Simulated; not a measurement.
## Stackings of Pb-slab on PtS2

Shifts are of the upper layer in fractions of its own cell; each row is held in its registry by symmetry or ends near it. The vacuum step is the top level less the bottom one. Sheets (PtS2 octahedral (1T); the planes next to the gap being S below and Pb above; layers strained to one cell).

Levels used, each named beside its values: PBE+D3(BJ) (plane waves to 420 eV, PAW); PBE (plane waves to 420 eV, PAW); r2SCAN (plane waves to 500 eV, PAW). Geometries and values that name no level are of the first. Spin–orbit coupling is left out; with elements this heavy it can move edges by tenths of an eV. A dipole correction is on.

| registry and contact | space group | spacing (Å) | energy over the lowest (meV/Å²) | vacuum step (eV) |
|---|---|---|---|---|
| antiparallel, no shift, started at 2.9 Å; facing atoms over hollows or bridges | P3m1 | 2.90 | 5.6 | -1.02 |
| antiparallel, shifted by (2/3,1/3), started at 2.9 Å; facing atoms over hollows or bridges | P3m1 | ___ | 0.0 | -1.08 |
| parallel, no shift, started at 2.9 Å; facing atoms over hollows or bridges | P3m1 | 2.85 | 3.8 | -1.06 |
| parallel, shifted by (1/3,2/3), started at 2.9 Å; facing Pb atop S | P3m1 | 3.10 | 6.3 | -0.90 |
| parallel, shifted by (2/3,1/3), started at 2.9 Å; facing atoms over hollows or bridges | P3m1 | 2.75 | 2.6 | -1.09 |

Task: Complete the blanks.

Result: 
- antiparallel, shifted by (2/3,1/3), started at 2.9 Å; facing atoms over hollows or bridges, spacing (Å): 2.69
